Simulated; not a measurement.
Start of a relaxation of wurtzite GaN, (0001) cell, strained to AlN (held in plane at the lattice of AlN):

```
CELL_PARAMETERS angstrom
      3.13020     0.00000     0.00000
     -1.56510     2.71083     0.00000
      0.00000     0.00000     5.34087
ATOMIC_POSITIONS crystal
  Ga 0.33333 0.66667 0.00000
  N  0.33333 0.66667 0.37600
  Ga 0.66667 0.33333 0.50000
  N  0.66667 0.33333 0.87600
```

Computed with PBE (plane waves to 420 eV, PAW). Spin–orbit coupling is left out. Its k-point mesh 12×12×6, Fermi–Dirac width 0.01 eV.

Held fixed: cell quantities a, b, angles; free forces relaxed under 0.01 eV/Å.

Question: What does it relax into, and how much energy is released?

Answer: The energy falls by 0.016 eV, and the end has space group P6_3mc, which the start had and the run cannot lower.

```
CELL_PARAMETERS angstrom
      3.13020     0.00000     0.00000
     -1.56510     2.71083     0.00000
      0.00000     0.00000     5.30899
ATOMIC_POSITIONS crystal
  Ga 0.33333 0.66667 0.00303
  N  0.33333 0.66667 0.37297
  Ga 0.66667 0.33333 0.50303
  N  0.66667 0.33333 0.87297
```
